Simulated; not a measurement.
System: interstitial H in wurtzite AlN (charge state -1). The step: a direct jump of one H atom; the atom moves 2.51 Å along (0.00, 0.00, 0.50) of the unit cell; the moving atom starts with neighbours 3 Al at 1.77; 6 N at 2.29 Å and ends with 3 Al at 1.77; 6 N at 2.29 Å. DFT values are from the program (plane-wave PAW, 420 eV unless said) in a cell of 192 host sites, spin-restricted, static, with no finite-size correction. The charge state is imposed; whether it is stable for some Fermi level was not computed. Sites that were not tried may lie lower. For the PBE band: the saddle point's order was not checked, and it lies on a symmetry element of the cell, where a band can be held.

```json
[
 {"Level": "PBE, the Γ point alone, band relaxed", "Forward barrier (eV)": "1.71", "Cost of the band or of the saddle's single point": "around 2.2 core-hours (rough)"},
 {"Level": "PBE, a 2×2×2 k-point mesh shifted by half a step along c, same geometries", "Forward barrier (eV)": "1.75", "Cost of the band or of the saddle's single point": "around 9 core-minutes (rough)"},
 {"Level": "r2SCAN at 500 eV, the Γ point alone, same geometries", "Forward barrier (eV)": "1.88", "Cost of the band or of the saddle's single point": "roughly 2.9 core-minutes"},
 {"Level": "HSE06, Γ point alone, same geometries", "Forward barrier (eV)": "1.83", "Cost of the band or of the saddle's single point": "very roughly 27 core-minutes"}
]
```

The program is a first-principles code.
